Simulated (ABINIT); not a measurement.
Input and output of a self-consistent single point for LaPb3 (Pm-3m, 4 atoms in the cell) (ABINIT).

Level of theory: PBEsol, PAW (JTH v2.0 PBE PAW, files made for PBE) (plane waves; ABINIT 10.0.3).

```
CELL_PARAMETERS angstrom
      4.92952     0.00000     0.00000
      0.00000     4.92952     0.00000
      0.00000     0.00000     4.92952
ATOMIC_POSITIONS crystal
  La 0.00000 0.00000 0.00000
  Pb 0.00000 0.50000 0.50000
  Pb 0.50000 0.00000 0.50000
  Pb 0.50000 0.50000 0.00000
```

Reference input (self-consistent single point, DFT, LDA (PW92), plane waves, PAW (JTH v2.0 LDA PAW)): pseudos = [La.LDA_PW-JTH.xml, Pb.LDA_PW-JTH.xml]; ecut = 26 Ha; pawecutdg = 52 Ha; pawxcdev = 0; occopt = 7; tsmear = 0.00499791 Ha; ngkpt = 7 7 7; nshiftk = 1; shiftk = 0 0 0; potentials = JTH v2.0 LDA PAW; nband = 35; kptopt = 1. This run's input differs from it in these lines:

```diff
@@ -1,4 +1,4 @@
-# LaPb3, JTH v2.0 LDA PAW
+# LaPb3, JTH v2.0 PBE PAW
 pp_dirpath "./"
-pseudos "La.LDA_PW-JTH.xml, Pb.LDA_PW-JTH.xml"
+pseudos "La.GGA_PBE-JTH.xml, Pb.GGA_PBE-JTH.xml"
 acell 3*1.0
@@ -21,2 +21,3 @@
 pawxcdev 0
+ixc -116133
 occopt 7
```

Its files differ too (potentials: JTH v2.0 LDA PAW → JTH v2.0 PBE PAW).

Output, abridged:

```
--- !BeginCycle
solver: {iscf: 17, nstep: 100, nline: 4, wfoptalg: 10, }
tolerances: {tolvrs: 1.00E-10, }
...

     iter   Etot(hartree)      deltaE(h)  residm     nres2
 ETOT  1  -209.41399826303    -2.094E+02 6.089E+00 5.533E+02
 ETOT  2  -217.74254403002    -8.329E+00 1.185E+00 3.488E+02
 ETOT  3  -216.49043990239     1.252E+00 8.808E-01 1.400E+02
 ETOT  4  -216.11316394996     3.773E-01 1.496E-01 5.031E+01
 ETOT  5  -215.99512908387     1.180E-01 3.469E-02 2.954E+01
   [... 18 lines left out ...]
 ETOT 24  -215.81875322685     3.829E-10 4.884E-03 2.386E-08
 ETOT 25  -215.81875322720    -3.447E-10 1.804E-03 9.898E-09
 ETOT 26  -215.81875322718     1.546E-11 3.501E-03 1.988E-10
 ETOT 27  -215.81875322720    -1.361E-11 1.256E-03 9.406E-11
 At SCF step   27       nres2   =  9.41E-11 < tolvrs=  1.00E-10 =>converged.

 Cartesian components of stress tensor (hartree/bohr^3)
  sigma(1 1)=  6.00403626E-05  sigma(3 2)=  0.00000000E+00
  sigma(2 2)=  6.00403626E-05  sigma(3 1)=  0.00000000E+00
  sigma(3 3)=  6.00403626E-05  sigma(2 1)=  0.00000000E+00

 ----iterations are completed or convergence reached----

 reduced coordinates (array xred) for    4 atoms
       0.000000000000      0.000000000000      0.000000000000
       0.000000000000      0.500000000000      0.500000000000
       0.500000000000      0.000000000000      0.500000000000
       0.500000000000      0.500000000000      0.000000000000
 cartesian forces (eV/Angstrom) at end:
    1     -0.00000000000000    -0.00000000000000    -0.00000000000000
   [... lines left out ...]
 Fermi (or HOMO) energy (hartree) =   0.25466   Average Vxc (hartree)=  -0.36665
 Fermi (or HOMO) energy (eV) =   6.92957   Average Vxc (eV)=  -9.97711
   [... lines left out ...]
'-kT*entropy'       : -4.76740995383776E-04
total_energy        : -2.15818751671557E+02
total_energy_eV     : -5.87272689592077E+03
...

-Cartesian components of stress tensor (GPa)         [Pressure= -1.7664E+00 GPa]
- sigma(1 1)=  1.76644816E+00  sigma(3 2)=  0.00000000E+00
- sigma(2 2)=  1.76644816E+00  sigma(3 1)=  0.00000000E+00
- sigma(3 3)=  1.76644816E+00  sigma(2 1)=  0.00000000E+00

 Calculation completed.
```

The run converged in 27 iterations. Against the reference run the pressure goes from -3.45 to -1.77 GPa.

The starting cell comes from a database of computed structures (which also holds hypothetical and non-ambient phases and stackings), without a prior relaxation at this level. Its lattice was rescaled by a random factor within 2.5 % of one. The potentials were made for another functional than the one used.

Cost on one core of a shared machine: roughly 4 min.
